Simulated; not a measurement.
# ZnSiP2: response to strain

Base system: ZnSiP₂ in the chalcopyrite structure (space group I-42d, No. 122; a = 5.4185 Å, c = 10.5397 Å). Axes: x, y, z lie along a, b, c of the conventional cell.

Strains are applied to the cell and any free atomic positions relax.

Calculations: PBE, no SOC.

Notes on the quantities. energy relative to the base: free energy F.

```json
[
 {"change": "base", "electron mass": "1.5 mₑ along c, 0.26 mₑ across (at Γ)", "band gap": "1.36 eV", "hole mass": "0.16 mₑ along c, 0.40 mₑ across (at Γ)", "energy relative to the base": "0 meV/atom", "shortest interatomic distance": "2.272 Å"},
 {"change": "uniaxial strain ε_zz = −3.00 %", "electron mass": "1.5 mₑ along z, 0.26 mₑ across (at Γ)", "band gap": "1.08 eV", "hole mass": "0.17 mₑ along z, 0.37 mₑ across (at Γ)", "energy relative to the base": "+7.4 meV/atom", "shortest interatomic distance": "2.250 Å"},
 {"change": "uniaxial strain ε_zz = −2.25 %", "electron mass": "1.7 mₑ along z, 0.26 mₑ across (at Γ)", "band gap": "1.15 eV", "hole mass": "0.17 mₑ along z, 0.38 mₑ across (at Γ)", "energy relative to the base": "+4.1 meV/atom", "shortest interatomic distance": "2.255 Å"},
 {"change": "uniaxial strain ε_zz = −1.50 %", "electron mass": "1.6 mₑ along z, 0.26 mₑ across (at Γ)", "band gap": "1.22 eV", "hole mass": "0.17 mₑ along z, 0.38 mₑ across (at Γ)", "energy relative to the base": "+1.8 meV/atom", "shortest interatomic distance": "2.261 Å"},
 {"change": "uniaxial strain ε_zz = −0.75 %", "electron mass": "1.5 mₑ along z, 0.26 mₑ across (at Γ)", "band gap": "1.29 eV", "hole mass": "0.16 mₑ along z, 0.39 mₑ across (at Γ)", "energy relative to the base": "+0.5 meV/atom", "shortest interatomic distance": "2.266 Å"}
]
```

Masses are band curvatures over ±0.01 Å⁻¹ around the edge. Whether these cells are dynamically stable was not tested.
